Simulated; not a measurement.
Here is the system:

```xyz
2
Lattice="3.2504 0.0183 -0.0057 -1.6093 2.7681 -0.0066 -0.0056 -0.0107 3.1919" Properties=species:S:1:pos:R:3 pbc="T T T"
Mo    -0.0030    -0.0037    -0.0001
P      0.0108     1.8498     1.5898
```

No spin polarisation.

Calculations: plane-wave PAW DFT at the PBE level (unnamed code 420 eV), no spin-orbit coupling. Settings: 16×16×15 k-points, 0.05 eV Fermi–Dirac smearing.

Problem. What is the computed band gap?

Solution. Zero.

Problem. What pressure (mean of the normal stresses, compression positive) does the calculation give?

Solution. 1.9 GPa.

The cells carry an imposed strain or load. No phonon test of stability was made. All final runs are without spin polarisation. The cell was made from MoP (space group P-6m2, No. 187) by this change: strain tensor (xx, yy, zz, yz, xz, xy) = (+0.27, −1.07, −0.07, −0.34, −0.18, +0.57) %.
